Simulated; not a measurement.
**A self-consistent single point of NiBi (P6_3/mmc, 4 atoms in the cell) with the unnamed code**

Level of theory: LDA (PW92), PAW files made with PBE (plane waves; the unnamed code).

This input was run:

Unnamed-code input:
```yaml
# NiBi
crystal:
  lattice:
    - [4.06193600, 0.00000000, 0.00000000]
    - [-2.03096800, 3.51774000, 0.00000000]
    - [0.00000000, 0.00000000, 5.17249400]
  atoms:
    - { symbol: Ni, position_ang: [0.00000000, 0.00000000, 2.58624700] }
    - { symbol: Ni, position_ang: [0.00000000, 0.00000000, 0.00000000] }
    - { symbol: Bi, position_ang: [-0.00000203, 2.34516117, 1.29312350] }
    - { symbol: Bi, position_ang: [2.03097003, 1.17257883, 3.87937050] }
basis:
  ecutwfc: 30.9 Ry
kpoints:
  mp_grid: { grid: [10, 10, 7] }
hamiltonian:
  xc: lda
  pseudopotentials: { paw: { folder: ./paw }, kind: paw }
scf:
  occupations: { method: fermi_dirac, width: 0.0073 Ry }
output:
  forces: true
  eigenvalues: true
  stress: true
```

Output, abridged:

```
WARN the atoms were moved onto the symmetric positions of the space group found under crystal.symmetry.tolerance 1.0e-5 (fractional …
Pseudopotentials: kind: paw
Pseudopotential: Ni, paw, valence charge 18
Pseudopotential: Bi, paw, valence charge 15
Crystal: 4 atoms, lattice volume = 73.909 Å³
Basis set: ecut = 420.4159175005146 eV, 1421 PW (Γ)
Bands: 40, of which v1, the nominal top of the filled ones, is band 33 counted from 1 (32 counted from 0)
Symmetry: 24 space group operations
Space group: P63/mmc (ITA 194), of the structure as read, at distance tolerance 4.2e-5 Å
k-points: 56 of 700
PAW frozen core: Ni, regenerated for the run's functional, and the local potential with it
PAW frozen core: Bi, regenerated for the run's functional, and the local potential with it
Initial density: superposition of atomic densities (chi_scale 0.1, normalization cell, long waves kept (reshape's long-wave potential 0.00 eV rms))
Initial wavefunctions: pseudopotential atomic-orbital guess
Eigensolver: davidson
Functional: x = slater, c = lda
SCF iter   1: F=—  HF=-35727.898271 eV  |F-HF|=—  |Δ(HF+E_count)|=         —  Δρ=2.07e-1  dr2=3.07e1  ethr=3.10e-3  ⟨swp⟩=6.5  Hψ=8842  notcnv=0  defer=9
all-band conjugate gradients solve this SCF's bands
preconditioner: auto → Kerker (q_TF=auto, 2.677 Å⁻¹)
SCF iter   2: F=—  HF=-35726.650196 eV  |F-HF|=—  |Δ(HF+E_count)|=    1.25e0  Δρ=2.45e-1  dr2=2.16e1  ethr=3.10e-3  ⟨swp⟩=4.0  Hψ=5986  notcnv=0  defer=59
SCF iter   3: F=—  HF=-35723.427415 eV  |F-HF|=—  |Δ(HF+E_count)|=    3.22e0  Δρ=3.37e-2  dr2=1.86e0  ethr=3.10e-3  ⟨swp⟩=3.0  Hψ=5200  notcnv=0  defer=24
SCF iter   4: F=—  HF=-35723.452525 eV  |F-HF|=—  |Δ(HF+E_count)|=   2.51e-2  Δρ=1.16e-1  dr2=7.78e0  ethr=2.82e-3  ⟨swp⟩=3.0  Hψ=4096  notcnv=0  defer=46  recentre
SCF iter   5: F=—  HF=-35722.994258 eV  |F-HF|=—  |Δ(HF+E_count)|=   4.58e-1  Δρ=2.73e-2  dr2=1.02e0  ethr=2.82e-3  ⟨swp⟩=3.0  Hψ=3888  notcnv=0  defer=24
SCF iter   6: F=—  HF=-35722.812154 eV  |F-HF|=—  |Δ(HF+E_count)|=   1.82e-1  Δρ=2.62e-2  dr2=5.51e-1  ethr=1.55e-3  ⟨swp⟩=2.0  Hψ=3002  notcnv=0  defer=44
SCF iter   7: F=—  HF=-35722.738115 eV  |F-HF|=—  |Δ(HF+E_count)|=   7.40e-2  Δρ=1.77e-3  dr2=1.97e-3  ethr=8.34e-4  ⟨swp⟩=2.2  Hψ=2596  notcnv=0  defer=44
SCF iter   8: F=—  HF=-35722.739747 eV  |F-HF|=—  |Δ(HF+E_count)|=   1.63e-3  Δρ=2.53e-3  dr2=4.34e-3  ethr=2.99e-6  ⟨swp⟩=2.0  Hψ=3479  notcnv=0  defer=39
SCF iter   9: F=—  HF=-35722.739295 eV  |F-HF|=—  |Δ(HF+E_count)|=   4.52e-4  Δρ=3.92e-4  dr2=1.16e-4  ethr=2.99e-6  ⟨swp⟩=2.0  Hψ=2745  notcnv=0  defer=39
SCF iter  10: F=—  HF=-35722.739272 eV  |F-HF|=—  |Δ(HF+E_count)|=   2.36e-5  Δρ=4.71e-5  dr2=2.33e-6  ethr=1.75e-7  ⟨swp⟩=1.7  Hψ=2278  notcnv=0  defer=39
SCF iter  11: F=—  HF=-35722.739293 eV  |F-HF|=—  |Δ(HF+E_count)|=   2.15e-5  Δρ=1.22e-5  dr2=1.41e-7  ethr=3.53e-9  ⟨swp⟩=2.1  Hψ=2886  notcnv=0  defer=39
SCF iter  12: F=-35722.739293 eV  HF=-35722.739293 eV  |F-HF|=3.08e-8  |Δ(HF+E_count)|=   2.44e-8  Δρ=7.74e-6  dr2=3.48e-8  ethr=1.52e-10  ⟨swp⟩=7.9  Hψ=9275  notcnv=0
SCF 1 converged in 12 iterations: F = -35722.739293 eV  dr2 = 3.48e-8
SCF converged after 12 iterations
Free energy (F): -35722.739293 eV
Harris-Foulkes:  -35722.739293 eV  (|F-HF|=3.08e-8)
Internal energy: -35722.656407 eV  (E = F + TS)
E sigma→0 (E₀):  -35722.697850 eV
Entropy (-TS):   -0.082886 eV (-20.721 meV/atom)
Fermi energy:    15.194135 eV
--- Per-component energies (eV) ---
  E_band       = -723.618953
  E_kinetic    = 1202.868650
  E_local      = -9414.401822  (includes V_loc(G=0)·N_el)
  E_nonlocal   = 606.267766
  E_hartree    = 4625.697410
  E_xc         = -526.701274
  E_vxc        = -555.639216  (∫ρ·V_xc dr)
  E_paw        = -23897.569154  (= ΣΔE_a)
  E_vpaw       = -1814.090792  (= ΣTr[D̂ρ^β])
  E_aug_tail   = 0.002194  (compensation charges beyond the density's cutoff)
  E_ewald      = -8319.678776
  E_core_change = 0.858600  (= ΣΔE_core)
  E_smearing   = -0.082886  (= −TS)
  E_closure    = -0.000000  (closes the sum)
  Σ components = -35722.739293   (vs F -35722.739293, Δ=0.00e0)
--- Forces (eV/Å), atoms counted from 1 ---
  atom   1  Ni    -0.00000000     0.00000000     0.00000000
   [... zero for the other atoms too ...]
  max |Σ_I F_I| component: 1.16e-18 eV/Å
--- Stress (GPa, compression-positive) ---
       -0.779544       0.000000       0.000000
        0.000000      -0.779544      -0.000000
        0.000000      -0.000000      -1.576229
  P = ⅓ Tr σ = -1.0451 GPa (-10.451 kbar)
  The stress holds the Pulay correction. Without it, at fixed plane waves, as pw.x and ABINIT print it: P = -1.0796 GPa
--- Band table (eV; the first three rows and the last of 56) ---
  k-point 0: bands = ["-86.9779", "-86.9706", "-47.8611", "-47.8362", "-47.8362", "-47.8287", "-47.8287", "-47.7806", "-7.5883", "-7.5883", "-7.5402", "-7.4979", "-7.4979", "-7.4941", "-7.4941", "-7.4814", "-7.4382", "-7.4382", "1.3817", "5.2459", [...]
  k-point 1: bands = ["-86.9776", "-86.9709", "-47.8572", "-47.8358", "-47.8358", "-47.8291", "-47.8291", "-47.7846", "-7.5873", "-7.5873", "-7.5368", "-7.5042", "-7.5042", "-7.4913", "-7.4913", "-7.4838", "-7.4358", "-7.4358", "1.4935", "4.8274", [...]
  k-point 2: bands = ["-86.9766", "-86.9720", "-47.8461", "-47.8348", "-47.8348", "-47.8301", "-47.8301", "-47.7959", "-7.5822", "-7.5822", "-7.5276", "-7.5264", "-7.5264", "-7.4908", "-7.4753", "-7.4753", "-7.4351", "-7.4351", "1.8263", "3.9749", [...]
  k-point 55: bands = ["-86.9751", "-86.9734", "-47.8335", "-47.8334", "-47.8318", "-47.8317", "-47.8299", "-47.8120", "-7.5615", "-7.5608", "-7.5515", "-7.5049", "-7.4879", "-7.4771", "-7.4701", "-7.4680", "-7.4487", "-7.4465", "4.0619", "4.1779", [...]
```

The run converged in 12 iterations.

The starting cell comes from a database of computed structures (which also holds hypothetical and non-ambient phases and stackings), without a prior relaxation at this level. Its lattice was rescaled by a random factor within 2.5 % of one. Spin-orbit coupling is off. Spin polarisation is off. The unnamed code's pressure includes its estimate of the finite-basis (Pulay) stress.
